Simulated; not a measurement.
A periodic model of amorphous Zr23O44 on rock-salt TiN (111): Atoms 1 to 72 are the crystal's; the lateral cell is the crystal's, and c was relaxed. No test for moments was run.

```
Ti36Zr23N36O44
1.0
    9.00904     0.00000     0.00000
    0.00000    10.40274     0.00000
    0.00000     0.00000    18.01294
N Ti Zr O
36 36 23 44
Cartesian
  1.47877   0.86423   0.40860
  0.02394   3.45335   0.53203
  1.56397   6.04233   0.28795
  0.02748   8.73936   0.20171
  4.52560   0.86717   0.42013
  3.01812   3.46159   0.33795
  4.56331   5.90213   0.19388
  3.01305   8.61917   0.41845
  7.50951   0.86762   0.32719
  6.06278   3.44500   0.34735
  7.52321   6.03566   0.20674
  6.00153   8.74307   0.22157
  0.02507  10.34722   2.76483
  1.53850   2.56188   2.73632
  0.03496   5.18202   2.76546
  1.53358   7.73726   2.73130
  3.03209  10.36607   2.72154
  4.53749   2.56214   2.72214
  3.04671   5.15511   2.72733
  4.55198   7.76174   2.72118
  6.05843  10.34549   2.73959
  7.54053   2.57815   2.77798
  6.05258   5.16684   2.72284
  7.53603   7.73859   2.71142
  1.53413   4.27631   5.16493
  0.02259   1.67070   5.19230
  1.56287   9.44857   5.21808
  0.04033   6.83619   5.23701
  4.56688   4.25188   5.19246
  3.07192   1.66242   5.16466
  4.55463   9.46463   5.16042
  3.06667   6.89077   5.16539
  7.56435   4.26992   5.29074
  6.07396   1.69723   5.20875
  7.56083   9.44452   5.19531
  6.06053   6.88198   5.22539
  0.00193   1.83054   1.50701
  1.47299   4.31394   1.47021
  0.02753   6.88911   1.41305
  1.52627   9.50385   1.54788
  3.00532   1.71857   1.34324
  4.54607   4.26477   1.46510
  3.12078   6.85399   1.51428
  4.48302   9.45759   1.45826
  6.05310   1.82114   1.54622
  7.58967   4.35757   1.45341
  5.97028   6.91576   1.43022
  7.57064   9.49379   1.56753
  1.53631   0.79326   3.96417
  0.00314   3.41628   3.99003
  1.52418   6.03449   3.99583
  0.04455   8.58585   4.01275
  4.54862   0.80979   3.95305
  3.07730   3.41126   3.93542
  4.56968   6.02349   3.93740
  3.05156   8.59526   3.94766
  7.54897   0.78590   4.00981
  6.06937   3.40781   4.01353
  7.56627   6.03027   4.00679
  6.04329   8.58238   3.97563
  0.03461  10.32735   6.34867
  1.55312   2.54237   6.22058
  0.10408   5.10175   6.45173
  1.54523   7.66846   6.34688
  3.12322  10.33292   6.31967
  4.55959   2.45435   6.35631
  3.05283   5.15507   6.24072
  4.53190   7.73747   6.35457
  6.04603  10.36079   6.27019
  7.64576   2.49705   6.44200
  6.03378   5.16187   6.30473
  7.61223   7.74832   6.37687
  5.92237   0.23741  17.14255
  3.92121   9.93994  11.81666
  3.15635   4.95676   9.00575
  2.82987   5.00423  16.96093
  4.45683   6.66895  14.36815
  8.18194   6.11413  14.26478
  1.68859   9.14712   9.04819
  2.45053   6.89011  11.73214
  6.18320   6.55207   9.17259
  6.21533   4.93694  16.94090
  0.14366   0.28075  17.01886
  8.77990   4.44876  10.97812
  0.36476   3.19167  14.62328
  5.23423   3.00670  10.77820
  1.77447   2.22916   9.00906
  7.06181   0.48389  14.08120
  4.17969   2.75548  14.49399
  6.36426  10.20840   9.15107
  0.39830   0.74566  11.66520
  1.69751   7.84391  17.08451
  7.95135   8.10110  11.47404
  7.43423   7.83542  16.96584
  1.39588   8.88238  13.99392
  5.12059   0.82334  10.45237
  7.29357   9.65132  15.68328
  2.10783   0.03435  12.73293
  1.33494   4.59409  15.60294
  7.49848   0.70090   7.64405
  8.56066   1.59230  15.54250
  0.60389   2.57396  10.65041
  4.95048   5.18888  10.11505
  4.95703   2.78303  12.70181
  8.06412  10.24277  10.42964
  4.48308   4.55612  15.40395
  4.66255   0.73244   7.56138
  2.28430   2.41428  14.30238
  1.75320   5.41208  10.49540
  4.56050   6.04241   7.65216
  2.95877   3.41462   7.52114
  7.01413   7.04225  12.93297
  3.05537   6.98857  15.67479
  3.02780   8.58742   7.60663
  1.69833   5.93698   7.59989
  0.18312   8.62842   7.66194
  7.10621   3.49414  10.49336
  7.81927   6.21999  10.40793
  8.61468   9.55601  13.03593
  8.28642   1.77681  12.99136
  0.06900   7.46720  15.48265
  8.91242   4.52741  12.95393
  1.59162   9.64931  15.78015
  3.35215   3.08411  10.00872
  3.36073   8.29212  13.28634
  6.26417   6.77203  15.46691
  0.20720   3.23818   7.66196
  0.82910   8.16293  10.59621
  7.59650   4.43866  15.29769
  1.58519   0.66961   7.60349
  5.58705  10.07209  12.94211
  5.47386   1.35570  15.27582
  6.29792   8.34668  10.24544
  7.41790   5.99834   7.63821
  0.83690   7.09869  12.98256
  3.70692   5.73457  12.80552
  2.04203   0.43648  10.17397
  6.06767   8.60036   7.67661
  3.41027   8.39495  10.58512
```

The numbers are results of PBE, scalar-relativistic without spin-orbit coupling (plane waves to 420 eV, PAW), not measurements.

The film was packed at random, melted and quenched on the CHGNet potential while the crystal's atoms were held, annealed with the faces free, and all was then relaxed with DFT. O and N atoms were pushed apart under 1.9 Å during the dynamics, to hinder bonds among them. The hot cell started wider than the set density and was brought back towards it in steps. It is the lowest in DFT energy of 8 quenches. It is a model cell: composition and starting density were chosen by hand. No dispersion term was used.

Neighbours within N-N 1.70 Å, N-Ti 2.42 Å, N-Zr 2.48 Å, N-O 1.64 Å, Ti-Ti 3.12 Å, Ti-Zr 3.27 Å, Ti-O 2.46 Å, Zr-Zr 3.41 Å, Zr-O 2.76 Å, O-O 1.58 Å count as bonded. Two cations that share two anions don't count as bonded, nor two that share one unless they lie closer than Ti-Ti 3.04 Å, Ti-Zr 3.18 Å, Zr-Zr 3.32 Å.

### Question
Which bonds join crystal and film, and how many per nm² of interface (two interfaces a cell)?

### Answer
Ti-O: 33 (17.6 per nm²), N-Zr: 18 (9.6 per nm²).

### Question
Give the coordination and bond lengths of the film's atoms.

### Answer

```json
{
  "Mean coordination of Zr by anions": "5.78 (1 with 4, 4 with 5, 17 with 6, 1 with 7)",
  "Mean coordination of O": "3.36 (7 with 2, 18 with 3, 15 with 4, 4 with 5)",
  "Mean Zr-O bond": "2.168 Å (spread 0.150 Å, 115 counted)",
  "Bond angle at Zr": "mean 104.0°, spread 28.9°",
  "Bond angle at O": "mean 110.5°, spread 23.4°"
}
```
